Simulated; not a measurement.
A free zigzag chain of Se atoms, off equilibrium:

```xyz
2
Lattice="12.5000 0.0000 0.0000 0.0000 11.0000 0.0000 0.0000 0.0000 4.0800" Properties=species:S:1:pos:R:3 pbc="T T T"
Se     5.5900     5.5000     0.0000
Se     6.9100     5.5000     2.0400
```

The numbers are results of PBE (plane waves to 420 eV, PAW), not measurements. Mesh 1×1×74. No spin polarisation, so a magnetic state wasn't tested. It repeats along c; a and b span vacuum. A hypothetical model. Values not marked SOC lack spin–orbit coupling. Fermi–Dirac width 0.02 eV.

**Question.** What forces act on the atoms (eV/Å, in the order given)?

**Answer.** 
| atom | Fx | Fy | Fz |
|---|---|---|---|
| Se1 | 0.702 | 0.000 | 0.000 |
| Se2 | -0.702 | 0.000 | 0.000 |
